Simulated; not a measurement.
# What tensor shear ε_xy = +0.14 % does to SnO

The reference is SnO (space group P4/nmm, No. 129; a = 3.7675 Å, c = 4.5572 Å; layered, stacked along the Cartesian z axis; relaxed with 0.1 eV smearing). Axes: x, y, z lie along a, b, c of the conventional cell.

It is then changed as follows: tensor shear ε_xy = +0.14 % (engineering shear γ = 0.0028), atoms relaxed at fixed cell.

The values are results of an electronic-structure code, PBEsol-D3(BJ), PAW, cutoff 420 eV, no spin-orbit coupling, earlier PAW set, not measurements. Γ-centred 15×15×13 mesh, Fermi–Dirac width 0.1 eV.

* **Space group**: Cmme (No. 67) (base P4/nmm (No. 129))
* **Shortest interatomic distance**: 2.210 Å (base 2.210 Å)
* **Energy relative to the base (free energy F)**: 0.0 meV/atom
* **Band gap**: zero (base zero)
* **Stress (xx, yy, zz, yz, xz, xy; compression positive)**: (0.0, 0.0, 0.0, 0.0, 0.0, -0.3) GPa

The cells carry an imposed strain or load. Whether these cells are dynamically stable was not tested. All final runs are without spin polarisation. The zero or small gap of SnO can change with the level of theory.
